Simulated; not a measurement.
The starting structures come from a database of crystals and need not be the phases stable at ambient conditions.

By PBEsol, the system below comes out a metal.

Crystal: TaO$_{2}$ (P4_2/mnm, rutile, not sure to be the ambient phase, 6 atoms a cell, 12.0 Å³ an atom, -8 GPa at this level); planes in its conventional cell.

Computed with PBEsol (plane waves, PAW).

Ballistic conductance counts the channels of both spins, as a mean over 0.1 eV about the Fermi level; spin-orbit coupling is left out.

```tsv
plane	area (Å²)	G/A (10¹⁵ S/m²)
(100)	14.4	0.41
(110)	20.4	…
(001)	25.1	…
```

**Question.** Some entries are withheld; supply them.

**Answer.** 
- (110), G/A (10¹⁵ S/m²): 0.40
- (001), G/A (10¹⁵ S/m²): 0.93
